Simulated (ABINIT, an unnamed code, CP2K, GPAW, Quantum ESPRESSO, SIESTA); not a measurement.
# AlCo (Pm-3m, 2 atoms in the cell) computed with different codes at matched settings

Self-consistent single point.

```yaml
crystal:
  lattice:
    - [2.79515, 0.00000, 0.00000]
    - [0.00000, 2.79515, 0.00000]
    - [0.00000, 0.00000, 2.79515]
  atoms:
    - { symbol: Al, position: [0.00000, 0.00000, 0.00000] }
    - { symbol: Co, position: [0.50000, 0.50000, 0.50000] }
```

All programs got the same cell, k-point mesh and kind of occupations (in the unnamed code's words: kpoints.mp_grid.grid = 9 9 9; scf.occupations.method = gaussian; scf.occupations.width = 0.272 eV); potentials, basis and cutoffs are each program's usual ones.

| code | model | pressure (GPa) | k-points | cutoff |
|---|---|---|---|---|
| unnamed code | PBE, PAW files | 12.32 | 35 | 420 eV |
| CP2K | PBE, GPW, DZVP-MOLOPT-SR-GTH basis, GTH-PBE potentials (GTH_POTENTIALS) | 10.40 | 365 | grid 600 Ry |
| Quantum ESPRESSO | PBE, PseudoDojo standard norm-conserving (PBE) pseudopotentials | 12.31 | 35 | 100 Ry |
| GPAW | PBE, GPAW PAW datasets PBE (gpaw-data 1.0.1) | 13.81 | 35 | 850 eV |
| SIESTA | GGA PBE, numerical atomic orbitals DZP, PseudoDojo PBE standard norm-conserving potentials (rewritten from UPF to PSML) | 10.75 | 365 | grid 350 Ry |
| ABINIT | PBE, PAW (JTH v2.0 PBE PAW) | 12.29 | 35 | 60 Ry |

The spread over the programs that give each value: pressure within 3.41 GPa.

The starting cell comes from a database of computed structures (which also holds hypothetical and non-ambient phases and stackings), without a prior relaxation at this level. Its lattice was rescaled by a random factor within 2.5 % of one. On the unnamed code's run: Spin polarisation is off. In the base run, with a pressure of about 12 GPa the cell is away from its equilibrium volume at this level.

Why do the programs differ, and what cannot be compared?

Differences of this kind can come from the potentials, where these differ, and from what each basis and cutoff leave unconverged. The valence holds different numbers of electrons (unnamed code 20, CP2K 20, Quantum ESPRESSO 20, GPAW 12, SIESTA 20, ABINIT 20). The zero of total energies and Fermi levels follows the potentials and each program's conventions, so they are not compared here. CP2K and SIESTA use small atom-centred bases, whose incompleteness enters pressures, forces and empty levels differently from a plane-wave cutoff. The unnamed code's pressure is given at a fixed set of plane waves, as the other plane-wave codes print theirs; with its correction for the finite basis it is 12.44 GPa. The programs reduce the same mesh by symmetry to different extents, which changes the work and not the result. In the pressure, CP2K, GPAW and SIESTA lie more than 1 GPa from the median of the plane-wave programs.

Left out of this page: Elk and FLEUR (not drawn, or without a comparable value).

Keys are those of the unnamed code.
